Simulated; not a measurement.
Density of states of a (101) slab of Yb (cut from a parent of space group no. 225; 8 atoms in the cell).

```
Yb
1.0
    5.33100     0.00000     0.00000
    0.00000     7.53917     0.00000
    0.00000     0.00000    21.77980
Yb
8
Direct
  0.00000   0.62500   0.45577
  0.50000   0.37500   0.36731
  0.00000   0.12500   0.45577
  0.50000   0.87500   0.36731
  0.00000   0.12500   0.63269
  0.50000   0.87500   0.54423
  0.00000   0.62500   0.63269
  0.50000   0.37500   0.54423
```

Method of the run: PBE, PAW files (plane waves).

SCF settings: basis.ecutwfc = 420 eV; kpoints.mp_grid.grid = 8 5 1; hamiltonian.xc = pbe; hamiltonian.pseudopotentials = {kind: paw} (the program's default PAW files); scf.occupations.method = gaussian; scf.occupations.width = 0.1 eV. Keys of the DOS step: output.dos.nscf_kmesh.grid = 12 8 1; output.dos.method = {smearing: {sigma: 0.1}} eV.

The starting cell comes from a database of computed structures (which also holds hypothetical and non-ambient phases and stackings), without a prior relaxation at this level. The slab is cut from that crystal, and its faces are unrelaxed. Its lattice was rescaled in the plane by a random factor within 2.5 % of one. Spin-orbit coupling is off. Spin polarisation is off.

Total DOS (both spins), as means of the tabulated values in each energy bin; the zero is the program's Fermi level or highest filled level, and the curve is cut to this window:

(E (eV), states/eV/cell): (-7.88, 0.00); (-7.62, 0.00); (-7.38, 0.00); (-7.12, 0.00); (-6.88, 0.00); (-6.62, 0.00); (-6.38, 0.00); (-6.12, 0.00); (-5.88, 0.00); (-5.62, 0.00); (-5.38, 0.00); (-5.12, 0.00); (-4.88, 0.00); (-4.62, 0.23); (-4.38, 1.22); (-4.12, 1.31); (-3.88, 1.26); (-3.62, 1.49); (-3.38, 1.51); (-3.12, 2.70); (-2.88, 3.03); (-2.62, 3.45); (-2.38, 3.08); (-2.12, 3.64); (-1.88, 4.04); (-1.62, 5.18); (-1.38, 6.60); (-1.12, 5.55); (-0.88, 5.96); (-0.62, 21.4); (-0.38, 388); (-0.12, 52.5); (0.12, 13.5); (0.38, 14.9); (0.62, 16.1); (0.88, 16.5)

Just above zero the curve holds about 13.5 states/eV/cell; just below it, the filled 4f states raise it steeply.

Keys are those of the program.
